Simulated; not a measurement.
The parent structure is CaZrF6 (space group Fm-3m, No. 225; a = 8.511 Å; a cell from a computed database, its experimental status unchecked).

Modification: cell and atoms relaxed at a pressure of 5 GPa.

Levels (PAW): PBEsol (420 eV, without spin-orbit coupling); PBEsol+SOC (420 eV, spin-orbit coupling included).

The geometry is relaxed with PBEsol.

| Quantity | Result |
|---|---|
| PBEsol pressure | 4.99 GPa |
| PBEsol band gap | 7.22 eV |
| PBEsol valence-band top at Γ | 0.00, 0.00, 0.00 eV |

**Question.** How does going to PBEsol+SOC change the pressure, band gap and valence-band top at Γ?

**Answer.** The pressure stays 4.99 GPa; the band gap shrinks by 0.04 eV (7.22 eV → 7.18 eV); the valence-band top at Γ (three highest Kramers pairs, from the VBM) becomes 0.00, 0.00, -0.03 eV (PBEsol: 0.00, 0.00, 0.00 eV). The threefold valence maximum splits by Δso ≈ 32 meV.

Single points use the geometry relaxed with PBEsol. Differences between runs with and without spin-orbit coupling are approximate. Load acts through the strain it causes; cell and atoms are relaxed under it. The compressed cell is still cubic Fm-3m, with untilted octahedra; real CaZrF6 is expected to leave this structure well below this pressure, so the cell is hypothetical. No phonon test of stability was made. No other phases were tried under pressure.
